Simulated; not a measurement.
The reference is a 24-atom supercell of AlN in the wurtzite structure (space group P6_3mc, No. 186; a = 3.130 Å, c = 5.017 Å) at its relaxed geometry.

Level of theory: PBE, spin-orbit coupling left out, earlier PAW set.

Before the change:

* **Pressure**: 0.0 GPa
* **Gap of the supercell**: 4.04 eV

One thing is altered: a neutral N interstitial (started 1.84 Å from the nearest host atom), atoms relaxed at fixed cell, starting from a slightly rattled geometry.

Q: Predict the new pressure.

A: The pressure goes from zero to 6.7 GPa.

Q: Predict the new final site of the added atom.

A: The final site of the added atom amounts to 4 Al at 1.98–2.44 Å.

Q: What happens to the gap of the supercell?

A: The gap of the supercell drops by 3.83 eV, from 4.04 eV to 0.21 eV.

The final site is the local minimum reached from this one starting position, and the pressure and gap belong to it; a split interstitial, in which two N atoms share one N site, is a different configuration and can lie lower in energy. The cell is small, so the values are those of an ordered compound at a high defect concentration; dilute-limit values will differ. Where the two band edges lie in opposite spin channels, the gap is a spin-flip gap. The defect cell is spin-polarised and ends with 3.0 μB.
